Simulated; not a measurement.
## Si3Ge at 1440 K

System: composition Si3Ge, cell Si48Ge16, held well above this temperature first, at a temperature that wasn't checked against the liquidus, so perhaps supercooled [in the run: it was liquid; mean temperature 1403 K (target 1440 K); density 3.29 g/cm³].

Method: PBE (plane waves, PAW).

| Quantity | Result |
|---|---|
| number of atoms | 64 |
| time step | 2.0 fs; target pressure 0 GPa |
| sampled time | 7.7 ps (NVE); in preparation the cell's shape was held |
| plane-wave cutoff | 420 eV |
| k-points | one point, (1/4, 1/4, 1/4) |
| Fermi-Dirac width | 0.124 eV |
| spin | not polarised; no spin-orbit coupling |

- mean temperature: 1403 ± 7 K
- mean pressure: -0.04 ± 0.06 GPa
- volume per atom: 19.8 Å³
- density: 3.29 g/cm³
- first peak of g(Ge-Ge): 2.65 Å, height 1.9
- first minimum of g(Ge-Ge): near 4.1 Å
- first peak of g(Ge-Si): 2.54 Å, height 2.0
- first minimum of g(Ge-Si): near 3.3 Å
- first peak of g(Si-Si): 2.46 Å, height 2.7
- first minimum of g(Si-Si): near 3.1 Å
- coordination of Ge (bonds up to Ge-Ge 4.06, Ge-Si 3.30 Å): 8.3 (8-fold 26 %, 9-fold 24 %, 7-fold 19 %); the much longer Ge-Ge limit raises this count, so it doesn't show that Ge binds more neighbours than Si
- coordination of Si (bonds up to Ge-Si 3.30, Si-Si 3.14 Å): 6.4 (6-fold 33 %, 7-fold 29 %, 5-fold 17 %)
- Si-Si-Si angle: mean 99°, spread 32°, most frequent near 94°
- Ge-Si-Si angle: mean 101°, spread 32°, most frequent near 88°
- Ge-Si-Ge angle: mean 98°, spread 32°, most frequent near 70°
- Ge-Ge-Si angle: mean 97°, spread 34°, most frequent near 88°
- state: all species diffuse (liquid)
- diffusion coefficient of Si (no finite-size correction): 21 × 10⁻⁵ cm²/s (± 4)
- mean frequency of the atoms' velocity spectrum (diffusive motion near zero frequency included, so not a phonon average): 4.5 THz

Preparation at the same level, by Langevin dynamics: ease 0.15 ps at 1360 K; melt 0.77 ps at 2720 K, volume free at 4 GPa; cool 0.28 ps from 2720 to 1839 K (3100 K/ps); cool 0.72 ps from 1839 to 1440 K (560 K/ps), volume free; settle 1.77 ps at 1440 K, volume free; hold 0.44 ps at 1440 K. The atoms began on random sites, so units and networks may differ from a laboratory melt's. On the run's last frame a denser k-mesh moved the forces by 0.105 eV/Å rms, the static pressure by 0.16 GPa and the free energy by 12 meV/atom, which is about how far such values are converged. Warnings of the run: stress scf threshold loose, symmetry auto disabled.

The cell is small and the run short, so the averages carry size and sampling errors.
